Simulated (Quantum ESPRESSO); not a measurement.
Quantum ESPRESSO run on rock-salt NbC with the Nb atom displaced, which lowers the symmetry from Fm-3m to I4mm (2 atoms in the cell): relaxation of the atoms.

Level of theory: PBE, PSlibrary ultrasoft (PBE) pseudopotentials (plane waves; Quantum ESPRESSO 7.5).

The input file:

```fortran
&control
  calculation = 'relax'
  prefix = 'NbC'
  outdir = './work'
  pseudo_dir = './'
  forc_conv_thr = 3.9e-05
/
&system
  ibrav = 7
  A = 3.15128501
  C = 4.45659000
  nat = 2
  ntyp = 2
  ecutwfc = 55
  ecutrho = 440
  occupations = 'smearing'
  smearing = 'fd'
  degauss = 0.0073499
/
&electrons
  conv_thr = 1.0d-10
  mixing_beta = 0.5
/
&ions
/
ATOMIC_SPECIES
Nb    92.9064  Nb.pbe-spn-rrkjus_psl.1.0.0.UPF
C     12.0110  C.pbe-n-rrkjus_psl.1.0.0.UPF
ATOMIC_POSITIONS crystal
Nb    0.06731600   -0.03365800   -0.03365800
C     1.00000000   -0.50000000    0.50000000
K_POINTS automatic
11 11 11  0 0 0
```

The program printed (abridged):

```
     Self-consistent Calculation

     iteration #  1     ecut=    55.00 Ry     beta= 0.50

     total energy              =    -130.29929563 Ry
     estimated scf accuracy    <       0.59043048 Ry

     iteration #  2     ecut=    55.00 Ry     beta= 0.50

     total energy              =    -130.46104095 Ry
     estimated scf accuracy    <       0.37847732 Ry

     iteration #  3     ecut=    55.00 Ry     beta= 0.50

     total energy              =    -130.52951652 Ry
     estimated scf accuracy    <       0.00270112 Ry

   [... 5 blocks of this kind left out ...]

     iteration #  9     ecut=    55.00 Ry     beta= 0.50

     total energy              =    -130.52997829 Ry
     estimated scf accuracy    <          3.8E-09 Ry

     iteration # 10     ecut=    55.00 Ry     beta= 0.50
     End of self-consistent calculation

     Number of k-points >= 100: set verbosity='high' to print the bands.

     the Fermi energy is    19.1567 ev

!    total energy              =    -130.52997829 Ry
     estimated scf accuracy    <          5.4E-11 Ry
     smearing contrib. (-TS)   =      -0.00187019 Ry
     internal energy E=F+TS    =    -130.52810810 Ry

     convergence has been achieved in  10 iterations

     Forces acting on atoms (cartesian axes, Ry/au):

     atom    1 type  1   force =    -0.04852447    0.04852447    0.00000000
     atom    2 type  2   force =     0.04852447   -0.04852447    0.00000000

     Total force =     0.097049     Total SCF correction =     0.000003

     BFGS Geometry Optimization
     Energy error            =      9.4E-03 Ry
     Gradient error          =      4.9E-02 Ry/Bohr

   [... lines left out ...]
     the Fermi energy is    19.2111 ev
!    total energy              =    -130.53947177 Ry
     Total force =     0.000003     Total SCF correction =     0.000002
     bfgs converged in   4 scf cycles and   3 bfgs steps
   [... lines left out ...]
     (criteria: energy <  1.0E-04 Ry, force <  3.9E-05 Ry/Bohr)

     End of BFGS Geometry Optimization

     Final energy             =    -130.5394717659 Ry

     File ./work/NbC.bfgs deleted, as requested
Begin final coordinates

ATOMIC_POSITIONS (crystal)
Nb               0.0336624408       -0.0168312204       -0.0168312204
C                1.0336535592       -0.5168267796        0.4831732204
End final coordinates

   JOB DONE.
```

The run converged.  The full log also holds: “SCF correction compared to forces is large: reduce conv_thr to get better values”.

Summary of the result:
```
Item                                         Result
------------------------------------  -------------
Free energy E − TS                    -1776.0800 eV
Fermi level (on the code's own zero)       19.21 eV
Relaxation steps                                  3
```

The starting cell has typed, rounded lattice constants, without a prior relaxation at this level. Its lattice was rescaled by up to half a per cent. For this run, on top of that: one atom moved by 0.15 angstrom. Spin polarisation is off. The cell is held fixed, and the atoms relax back to the rock-salt arrangement.

Cost on one core of a shared machine: roughly 2 min.
